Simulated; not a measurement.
Step by step: energy of one spin order of SrVHO2 (P4/mmm) over another

Subject: the energy of one spin order of SrVHO2 (P4/mmm) over another. The value is E(A) − E(B), in meV per atom.

A: SrVHO2 (P4/mmm), 10 atoms in the cell; this is a structure built by hand that this text hasn't matched to a measured one; metallic (partly filled levels) with PBE; spin state with PBE: moments up on 1 and down on 1 atoms, net moment 0.0 μB a cell.
```
CELL_PARAMETERS angstrom
      2.77819     2.77819    -3.68493
     -2.77819     2.77819     3.68493
      2.77819    -2.77819     3.68493
ATOMIC_POSITIONS crystal
  Sr 0.50000 0.75000 0.25000
  V  0.00000 0.00000 0.00000
  O  0.50000 0.25000 0.25000
  O  0.00000 0.25000 0.75000
  H  0.00000 0.25000 0.25000
  Sr 0.50000 0.25000 0.75000
  V  0.00000 0.50000 0.50000
  O  0.50000 0.75000 0.75000
  O  0.00000 0.75000 0.25000
  H  0.00000 0.75000 0.75000
```
Directions of the spins, in the order of the atoms (0 for none): 0 + 0 0 0 0 - 0 0 0.

B: SrVHO2 (P4/mmm), 5 atoms in the cell; this is a structure built by hand that this text hasn't matched to a measured one; metallic (partly filled levels) with PBE; spin state with PBE: net moment 1.9 μB a cell.
```
SrVHO2
1.0
    0.00000     0.00000     3.70612
    3.94078     0.00000     0.00000
    0.00000     3.94078     0.00000
Sr V O H
1 1 2 1
Direct
  0.50000   0.50000   0.50000
  0.00000   0.00000   0.00000
  0.00000   0.50000   0.00000
  0.00000   0.00000   0.50000
  0.50000   0.00000   0.00000
```

The program with PAW potentials; structures come from PBE relaxations, nuclei static, no net charge. The program runs with its default PAW set. Other levels take these structures. The lattices are those relaxed with PBE, so at other levels the solids can be strained, which adds to the spread. A dispersion term (D3(BJ), or D4 for r2SCAN) was computed beside these levels and is taken off wherever the name lacks it. No Hubbard U is applied. No search over spin orders was made beyond those shown.

Total energies of the cells in eV, at zero smearing width. They compare only within one column; the weights balance every element.

| cell | atoms | weight | PBE | PBE+D3(BJ) |
|---|---|---|---|---|
| A: SrVHO2 (P4/mmm) | 10 | +1 | -15224.63263 | -15227.10436 |
| B: SrVHO2 (P4/mmm) | 5 | −2 | -7612.22638 | -7613.44747 |

PBE: (-15224.63263) − 2 × (-7612.22638) = -0.180 eV; dividing by 10 atoms gives -18 meV/atom.

PBE+D3(BJ): (-15227.10436) − 2 × (-7613.44747) = -0.209 eV; dividing by 10 atoms gives -21 meV/atom.
